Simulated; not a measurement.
A 95-atom cell of Y on the Hf site + Y on the Hf site + O vacancy in monoclinic HfO2, charge 0, off equilibrium (a step of a relaxation). The numbers are results of PBE, PAW (plane waves to 420 eV), not measurements. 2×2×2 shifted k-points, no spin polarisation. The relaxation began from host sites, with small random moves.

```
95
Lattice="10.323 0.000 0.003 0.000 10.424 0.000 -1.800 0.000 10.552" Properties=species:S:1:pos:R:3 pbc="T T T"
Y      1.205     0.272     1.117
Hf     0.812     2.333     3.760
Hf     3.478     2.823     1.534
Hf     3.032     4.987     4.171
O     -0.444     0.942     4.500
O      1.435     3.877     5.148
O      1.890     3.942     2.508
O      2.412     1.302     2.788
O      2.828     1.297     0.083
O      4.229     3.497     3.430
O      4.683     4.321     0.808
Hf     0.333     0.222     6.385
Hf    -0.163     2.401     8.984
Hf     2.575     2.837     6.812
Hf     2.129     4.986     9.446
O     -1.277     0.928     9.726
O     -0.873     1.706     7.118
O      0.547     3.868    10.427
O      0.983     3.952     7.788
O      1.468     1.270     8.045
O      1.921     1.333     5.395
O      3.330     3.494     8.722
O      3.777     4.327     6.078
Hf     1.231     5.433     1.093
Hf     0.792     7.588     3.739
Hf     3.477     8.049     1.535
Hf     3.030    10.198     4.171
O     -0.410     6.103     4.481
O      0.030     6.929     1.846
O      1.446     9.078     5.156
O      1.927     9.117     2.535
O      2.374     6.481     2.770
O      2.830     6.555     0.126
O      4.230     8.713     3.448
O      4.679     9.525     0.794
Hf     0.327     5.437     6.377
Hf    -0.123     7.598     9.016
Hf     2.576     8.037     6.808
Hf     2.126    10.193     9.450
O     -1.314     6.106     9.762
O     -0.873     6.920     7.110
O      0.558     9.105    10.483
O      0.994     9.155     7.799
O      1.466     6.471     8.042
O      1.929     6.549     5.396
O      3.336     8.709     8.719
O      3.785     9.526     6.072
Hf     6.383     0.273     1.071
Hf     5.953     2.389     3.741
Hf     8.667     2.783     1.566
Hf     8.195     4.983     4.181
O      4.748     0.887     4.484
O      5.192     1.704     1.837
O      6.598     3.880     5.157
O      7.052     3.955     2.517
O      7.504     1.237     2.808
O      7.975     1.381     0.083
O      9.396     3.498     3.434
O      9.789     4.290     0.818
Hf     5.498     0.232     6.375
Hf     5.044     2.374     9.016
Hf     7.741     2.833     6.811
Hf     7.288     4.983     9.449
O      3.837     0.898     9.758
O      4.302     1.709     7.116
O      5.695     3.877    10.428
O      6.159     3.944     7.791
O      6.574     1.275     8.043
O      7.085     1.336     5.410
O      8.538     3.466     8.704
O      8.948     4.322     6.080
Hf     6.401     5.428     1.105
Hf     5.941     7.588     3.738
Hf     8.645     8.090     1.508
Hf     8.194    10.200     4.185
O      4.745     6.103     4.470
O      5.199     6.932     1.842
O      6.608     9.082     5.150
O      7.046     9.165     2.521
O      7.528     6.476     2.771
O      7.992     6.553     0.124
O      9.335     8.733     3.445
O      9.835     9.476     0.828
Hf     5.495     5.431     6.370
Hf     5.040     7.600     9.013
Hf     7.735     8.046     6.811
Y      7.268    10.175     9.506
O      3.841     6.110     9.762
O      4.300     6.931     7.120
O      5.717     9.049    10.386
O      6.156     9.151     7.791
O      6.640     6.481     8.046
O      7.086     6.546     5.407
O      8.457     8.741     8.677
O      8.936     9.526     6.085
```

Question: Which atoms (counted from 1) feel the largest forces, and how much energy is released by the end of this relaxation?

Answer: 
```
atom     Fx     Fy     Fz  size (eV/Å)
----  -----  -----  -----  -----------
Hf50  -4.02   2.24  -1.37         4.80
Hf2    2.04   2.41   3.40         4.64
O94    2.72  -2.70  -0.77         3.91
O90   -1.98  -0.72   1.77         2.75
Y1     1.36  -2.20  -0.91         2.74
O57   -0.02   1.18   2.42         2.69
```
Relaxation lowers the energy by 4.26 eV.
